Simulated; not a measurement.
**Step by step: energy change on adding N to slab B from N2 (gas)**

We look at the energy change on adding N to slab B from N2 (gas). Reaction: cell B + 1/2 N2 (gas) → cell A. Negative: the products are lower in energy.

A: a slab of Ru (hcp, P6₃/mmc) cut along (0001), 17 atoms, hexagonal cell of 5.44 Å (25.7 Å²), symmetry P3m1 within 0.02 Å, 7.4 Å thick under 16 Å of vacuum, in-plane vectors held at the crystal's; planes from bottom to top: Ru4 × 4 | N, its two faces unlike (dipole correction applied); added, foreign or displaced atoms, above the top plane: N bound to 3 Ru at 1.93 Å; against B it holds N more, on a cell with four atoms a plane. Spin state of A with PBE: run without spin.

B: a slab of Ru (hcp, P6₃/mmc) cut along (0001), 16 atoms, hexagonal cell of 5.44 Å (25.7 Å²), symmetry P-3m1 within 0.02 Å, 6.3 Å thick under 16 Å of vacuum, in-plane vectors held at the crystal's; planes from bottom to top: Ru4 × 4; all atoms within 0.5 Å of the crystal's sites, so no reconstruction; spin state with PBE: run without spin.

The program with PAW potentials; structures come from PBE relaxations, nuclei static, no net charge. The program runs with its PAW set soft_1. A dispersion term (D3(BJ), or D4 for r2SCAN) was computed beside these levels and is taken off wherever the name lacks it. No Hubbard U is applied. Cell A has symmetry P3m1 within 0.02 Å and got no random move, so less symmetric positions, which may lie lower, weren't tried.

Total energies of the cells in eV, at zero smearing width. They compare only within one column; the weights balance every element.

```csv
cell,atoms,weight,PBE
A: Ru(0001) slab with N,17,+1,-94436.20156
B: Ru(0001) slab,16,−1,-94051.24402
N2 (gas),2,−1/2,-768.03289
```

PBE: (-94436.20156) − (-94051.24402) − 1/2 × (-768.03289) = -0.941 eV.

What follows from the PBE value: Per mole of the reaction as written, -0.941 eV × 96.485 = -90.8 kJ.
